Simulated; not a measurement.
# HgS, response to strain

The parent structure is HgS (space group P3_221, No. 154; a = 4.465 Å, c = 9.758 Å; made of chains). Axes: x lies along a and z along c of the hexagonal cell.

Strains are applied to the cell and any free atomic positions relax; under biaxial strain the out-of-plane vector relaxes too.

Level of theory: PBE (PAW, scalar-relativistic without spin-orbit coupling).

```csv
variant,smallest direct gap,electron mass,band gap,width of the top valence band
base,1.87 eV,"0.43 mₑ along c, 1.2 mₑ across (at Γ)",1.83 eV,0.56 eV
"biaxial strain −1.69 %, plane normal [001], relaxed out of plane",1.77 eV,"0.42 mₑ out of plane, 1.2 mₑ in plane (at Γ)",1.73 eV,0.64 eV
"biaxial strain +0.64 %, plane normal [001], relaxed out of plane",1.90 eV,"0.43 mₑ along k, 1.2 mₑ across (at Γ)",1.86 eV,0.53 eV
isotropic strain −3.81 %,1.52 eV,"0.42 mₑ along c, 1.2 mₑ across (at Γ)",1.50 eV,0.75 eV
isotropic strain −0.56 %,1.82 eV,"0.43 mₑ along c, 1.2 mₑ across (at Γ)",1.79 eV,0.59 eV
tensor shear ε_xy = +0.68 %,1.86 eV,"0.43 mₑ along z, 1.2 mₑ across (at Γ)",1.82 eV,–
```

With Hg present, leaving out spin-orbit coupling can change the band edges. Masses are band curvatures over ±0.01 Å⁻¹ around the edge. Along k means along the line from Γ to the band edge. Stability against distortions was not tested. No dispersion term is included, though the crystal is made of layers, chains or molecules, so its spacings can come out too wide.
